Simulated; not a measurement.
A (6,6) MoS2 nanotube has 36 atoms in a period of 3.212 Å, a mean diameter of 11.55 Å, and lies 395 meV/atom over the flat sheet relaxed at the same level.

Calculation: PBE (plane waves to 420 eV, PAW). Mesh 1×1×10. No spin polarisation, so a magnetic state wasn't tested. Isolated but for its images some 11 Å away. An idealised model, rolled from the flat sheet. Symmetry and one short period hold its shape; lower forms weren't sought. Values not marked SOC lack spin–orbit coupling.

Task: Which bending rigidity of the sheet does this imply in the thin-plate picture?

Result: A plate bent to radius R stores D/(2R²) an area. The area an atom is π × 11.55 × 3.212/36 = 3.24 Å², so the stored energy is 0.395/3.24 = 0.1219 eV/Å². With R = 5.775 Å, D = 2R² × 0.1219 = 8.1 eV.
